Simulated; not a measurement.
## Worked example: self-consistent single point of NiPt (P4mm, 2 atoms in the cell) in the unnamed code

Method: PBEsol, default PAW files made with PBE (plane waves; the unnamed code).

Input as run:

Unnamed-code input:
```yaml
# NiPt
crystal:
  lattice:
    - [2.696390, 0.000000, 0.000000]
    - [0.000000, 2.696390, 0.000000]
    - [0.000000, 0.000000, 3.560428]
  atoms:
    - { symbol: Ni, position: [0.500000, 0.500000, 0.514043], spin: 2.0 }
    - { symbol: Pt, position: [0.000000, 0.000000, 0.000000], spin: 1.0 }
basis:
  ecutwfc: 420.0
kpoints:
  mp_grid: { grid: [12, 12, 9] }
hamiltonian:
  xc: pbesol
  pseudopotentials: { kind: paw }
magnetization:
  spin_polarized: true
scf:
  occupations: { method: fermi_dirac, width: 0.1 }
output:
  forces: true
  eigenvalues: true
  stress: true
```

The program printed (abridged):

```
WARN dft: RAYON_NUM_THREADS=1 ignored (pool sized by the plan → 1); use --threads N
Pseudopotentials: kind: paw
Pseudopotential: Ni, paw, valence charge 18
Pseudopotential: Pt, paw, valence charge 18
Crystal: 2 atoms, lattice volume = 25.886 Å³
Basis set: ecut = 420 eV, 519 PW (Γ), exchange–correlation on 40×40×48 points (8 copies of the dense FFT grid, shifted against one another)
Bands: 24, of which v1, the nominal top of the filled ones, is band 18 counted from 1 (17 counted from 0)
Symmetry: 8 space group operations
Space group: P4mm (ITA 99), of the structure as read, at distance tolerance 3.0e-5 Å
Magnetic group: BNS 99.163 (UNI 823), of the structure as read, at distance tolerance 3.0e-5 Å
k-points: 140 of 1296 (time reversal used)
PAW frozen core: Ni, regenerated for the run's functional, and the local potential with it
PAW frozen core: Pt, regenerated for the run's functional, and the local potential with it
Initial density: superposition of atomic densities (chi_scale 0.1, normalization cell)
Starting moments: Σ|m| = 3 μB on 2 of 2 sites
Initial wavefunctions: pseudopotential atomic-orbital guess
Eigensolver: davidson
Functional: x = pbesol(κ = 0.804, μ = 0.12345679012345678), c = pbesol(β = 0.046)
SCF iter   1: F=—  HF=-18188.361484 eV  |F-HF|=—  |Δ(HF+E_count)|=         —  Δρ=1.00e-1 (↑1.00e-1 ↓8.13e-2)  dr2=2.28e0  dr2_m=1.52e0  M=1.365 μB ∫|m|=1.397 μB  β_m=0.30  ethr=3.10e-3  ⟨swp⟩=5.0  Hψ=25019  notcnv=0
Mixer restart at iter 1: flushing history
all-band conjugate gradients solve this SCF's bands
preconditioner: auto → none
SCF iter   2: F=—  HF=-18188.421115 eV  |F-HF|=—  |Δ(HF+E_count)|=   5.96e-2  Δρ=8.72e-2 (↑7.05e-2 ↓8.72e-2)  dr2=1.72e0  dr2_m=1.20e0  M=1.210 μB ∫|m|=1.248 μB  β_m=0.64  ethr=3.10e-3  ⟨swp⟩=2.0  Hψ=10222  notcnv=0  defer=161
SCF iter   3: F=—  HF=-18190.598497 eV  |F-HF|=—  |Δ(HF+E_count)|=    2.18e0  Δρ=1.35e-1 (↑9.11e-2 ↓1.35e-1)  dr2=1.09e1  dr2_m=1.20e-1  M=1.368 μB ∫|m|=1.451 μB  β_m=0.27  ethr=3.10e-3  ⟨swp⟩=4.0  Hψ=16164  notcnv=0  defer=161  recentre
SCF iter   4: F=—  HF=-18188.928468 eV  |F-HF|=—  |Δ(HF+E_count)|=    1.67e0  Δρ=3.73e-2 (↑3.73e-2 ↓2.77e-2)  dr2=1.71e-1  dr2_m=2.18e-1  M=1.111 μB ∫|m|=1.170 μB  β_m=0.41  ethr=3.10e-3  ⟨swp⟩=3.1  Hψ=16172  notcnv=0  defer=161
SCF iter   5: F=—  HF=-18188.985790 eV  |F-HF|=—  |Δ(HF+E_count)|=   5.73e-2  Δρ=6.79e-3 (↑5.89e-3 ↓6.79e-3)  dr2=1.85e-3  dr2_m=8.90e-3  M=0.870 μB ∫|m|=0.944 μB  β_m=0.45  ethr=4.76e-4  ⟨swp⟩=2.4  Hψ=12786  notcnv=0  defer=181
SCF iter   6: F=—  HF=-18188.989481 eV  |F-HF|=—  |Δ(HF+E_count)|=   3.69e-3  Δρ=2.87e-3 (↑2.71e-3 ↓2.87e-3)  dr2=6.22e-3  dr2_m=2.32e-4  M=0.842 μB ∫|m|=0.914 μB  β_m=0.72  ethr=5.13e-6  ⟨swp⟩=2.1  Hψ=11028  notcnv=0  defer=181
SCF iter   7: F=—  HF=-18188.997974 eV  |F-HF|=—  |Δ(HF+E_count)|=   8.49e-3  Δρ=2.54e-3 (↑9.54e-4 ↓2.54e-3)  dr2=3.40e-3  dr2_m=1.76e-4  M=0.858 μB ∫|m|=0.925 μB  β_m=0.76  ethr=5.13e-6  ⟨swp⟩=2.1  Hψ=9806  notcnv=0  defer=181
SCF iter   8: F=—  HF=-18188.999124 eV  |F-HF|=—  |Δ(HF+E_count)|=   1.15e-3  Δρ=7.79e-4 (↑4.84e-4 ↓7.79e-4)  dr2=3.69e-4  dr2_m=1.24e-5  M=0.862 μB ∫|m|=0.928 μB  β_m=0.88  ethr=5.13e-6  ⟨swp⟩=2.0  Hψ=9080  notcnv=0  defer=181
SCF iter   9: F=—  HF=-18188.999179 eV  |F-HF|=—  |Δ(HF+E_count)|=   5.52e-5  Δρ=1.64e-4 (↑1.64e-4 ↓1.44e-4)  dr2=1.47e-5  dr2_m=4.09e-6  M=0.860 μB ∫|m|=0.924 μB  β_m=0.69  ethr=1.02e-6  ⟨swp⟩=2.0  Hψ=8585  notcnv=0  defer=182
SCF iter  10: F=—  HF=-18188.999173 eV  |F-HF|=—  |Δ(HF+E_count)|=   6.54e-6  Δρ=1.58e-4 (↑1.07e-4 ↓1.58e-4)  dr2=1.12e-6  dr2_m=4.03e-6  M=0.859 μB ∫|m|=0.923 μB  β_m=0.85  ethr=4.08e-8  ⟨swp⟩=2.0  Hψ=9541  notcnv=0  defer=182
SCF iter  11: F=—  HF=-18188.999173 eV  |F-HF|=—  |Δ(HF+E_count)|=   2.42e-7  Δρ=7.07e-5 (↑3.48e-5 ↓7.07e-5)  dr2=2.31e-6  dr2_m=3.62e-7  M=0.858 μB ∫|m|=0.922 μB  β_m=0.80  ethr=3.11e-9  ⟨swp⟩=2.1  Hψ=10259  notcnv=0  defer=182
SCF iter  12: F=—  HF=-18188.999173 eV  |F-HF|=—  |Δ(HF+E_count)|=   2.02e-7  Δρ=2.61e-5 (↑1.45e-5 ↓2.61e-5)  dr2=3.40e-7  dr2_m=1.16e-8  M=0.858 μB ∫|m|=0.922 μB  β_m=0.77  ethr=3.11e-9  ⟨swp⟩=2.0  Hψ=9614  notcnv=0  defer=182
SCF iter  13: F=—  HF=-18188.999173 eV  |F-HF|=—  |Δ(HF+E_count)|=   2.15e-8  Δρ=2.27e-6 (↑2.27e-6 ↓2.26e-6)  dr2=4.22e-9  dr2_m=1.71e-10  M=0.858 μB ∫|m|=0.922 μB  β_m=0.86  ethr=9.43e-10  ⟨swp⟩=2.1  Hψ=7869  notcnv=0  defer=182
SCF iter  14: F=-18188.999173 eV  HF=-18188.999173 eV  |F-HF|=1.06e-10  |Δ(HF+E_count)|=   2.39e-9  Δρ=8.60e-7 (↑3.14e-7 ↓8.60e-7)  dr2=1.66e-10  dr2_m=4.44e-11  M=0.858 μB ∫|m|=0.922 μB  ethr=1.17e-11  ⟨swp⟩=5.0  Hψ=23085  notcnv=0
SCF 1 converged in 14 iterations: F = -18188.999173 eV  dr2 = 1.66e-10
SCF converged after 14 iterations
Magnetization: 0.8576 μB (18.4288 up, 17.5712 down)
Absolute magnetization: 0.9224 μB (∫|ρ↑−ρ↓|, with the PAW one-centre terms)
Spin contamination: 0.0089 ħ² per cell (⟨S²⟩ above its minimum at these occupations)
Per-site moments (μB): [0.6134141562025016, 0.2693877481585147]
Free energy (F): -18188.999173 eV
Harris-Foulkes:  -18188.999173 eV  (|F-HF|=1.06e-10)
Internal energy: -18188.892601 eV  (E = F + TS)
E sigma→0 (E₀):  -18188.945887 eV
Entropy (-TS):   -0.106572 eV (-53.286 meV/atom)
Fermi energy:    21.110966 eV
--- Per-component energies (eV) ---
  E_band       = -399.352950
  E_kinetic    = 920.715895
  E_local      = -4980.609482  (includes V_loc(G=0)·N_el)
  E_nonlocal   = 841.296862
  E_hartree    = 2024.226624
  E_xc         = -345.031065
  E_vxc        = -412.016548  (∫ρ·V_xc dr)
  E_paw        = -10912.690201  (= ΣΔE_a)
  E_vpaw       = -817.194736  (= ΣTr[D̂ρ^β])
  E_aug_tail   = 0.000694  (compensation charges beyond the density's cutoff)
  E_ewald      = -5737.286198
  E_core_change = 0.484270  (= ΣΔE_core)
  E_smearing   = -0.106572  (= −TS)
  E_closure    = -0.000000  (closes the sum)
  Σ components = -18188.999173   (vs F -18188.999173, Δ=0.00e0)
--- Forces (eV/Å), atoms counted from 1 ---
  atom   1  Ni    -0.00000000     0.00000000    -0.50272017
  atom   2  Pt     0.00000000     0.00000000     0.50272063
  max |Σ_I F_I| component: 4.62e-7 eV/Å
--- Stress (GPa, compression-positive) ---
       -2.145414       0.000000       0.000000
        0.000000      -2.145414       0.000000
        0.000000       0.000000      -0.935975
  P = ⅓ Tr σ = -1.7423 GPa (-17.423 kbar)
  The stress holds the Pulay correction. Without it, at fixed plane waves, as pw.x and ABINIT print it: P = -1.8032 GPa
--- Band table (eV; the first three rows and the last of 280) ---
  k-point 0 ↑: bands = ["-82.0526", "-77.5625", "-42.6326", "-42.5464", "-42.5464", "-31.7054", "-31.6218", "-31.6218", "11.1942", "14.8491", "14.9073", "17.9724", "17.9724", "18.8825", "19.4366", "20.0330", "20.9399", "21.0836", "21.0836", [...]
  k-point 1 ↑: bands = ["-82.0526", "-77.5625", "-42.6325", "-42.5464", "-42.5464", "-31.7073", "-31.6218", "-31.6218", "11.3619", "14.8929", "14.9748", "18.0294", "18.0294", "18.8126", "19.4732", "19.9666", "20.8972", "20.9264", "20.9264", [...]
  k-point 2 ↑: bands = ["-82.0525", "-77.5625", "-42.6325", "-42.5463", "-42.5463", "-31.7121", "-31.6219", "-31.6219", "11.8383", "15.0107", "15.1496", "18.1999", "18.1999", "18.6293", "19.5773", "19.7793", "20.5169", "20.5169", "20.7777", [...]
  k-point 139 ↓: bands = ["-81.2967", "-77.3692", "-41.8813", "-41.8679", "-41.8679", "-31.7383", "-31.7383", "-31.4532", "14.9376", "16.1948", "16.1948", "18.1242", "18.8589", "18.8589", "20.0140", "20.2297", "21.0508", "22.1134", "28.1595", [...]
```

The run converged in 14 iterations.

The starting cell comes from a database of computed structures (which also holds hypothetical and non-ambient phases and stackings), without a prior relaxation at this level. Its lattice was rescaled by up to half a per cent. One atom was moved a little off its site on purpose. Spin-orbit coupling is off. With one Ni atom in the cell, the Ni moments can only be parallel to one another. The Pt moment was started parallel to them and stayed so. The unnamed code's pressure includes its estimate of the finite-basis (Pulay) stress.
